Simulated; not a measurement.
Na under a change: Gd on a Na site, symmetric start

Consider a 12-atom supercell of Na in the bcc (W type) structure (space group Im-3m, No. 229; a = 4.222 Å) at its relaxed geometry.

Now apply this change: a neutral Gd on a Na site, symmetric start, atoms relaxed at fixed cell.

All numbers come from plane-wave PAW DFT at the r2SCAN level (unnamed code 500 eV), no spin-orbit coupling. k-mesh 5×5×4 (Γ-centred); smearing 0.05 eV (Fermi–Dirac).

| quantity | base | changed | shift |
|---|---|---|---|
| pressure | 0.0 GPa | -0.1 GPa | -0.1 GPa |
| energy gained by relaxation | – | 0.04 eV | – |
| largest displacement of a host atom from its site in the perfect cell | – | 0.16 Å | – |
| mean distance from the defect site to its nearest host atoms | 3.66 Å | 3.67 Å | +0.01 Å |

Other magnetic orders, which the real material may have, were not ruled out. The state of the 4f shell was not checked for lower solutions. The cell is small, so the values are those of an ordered compound at a high defect concentration; dilute-limit values will differ. The defect started on the symmetric site and kept its symmetry, so it may sit on a saddle. The defect cell is spin-polarised and ends with 9.5 μB, a fractional moment that hangs on the mesh and smearing.
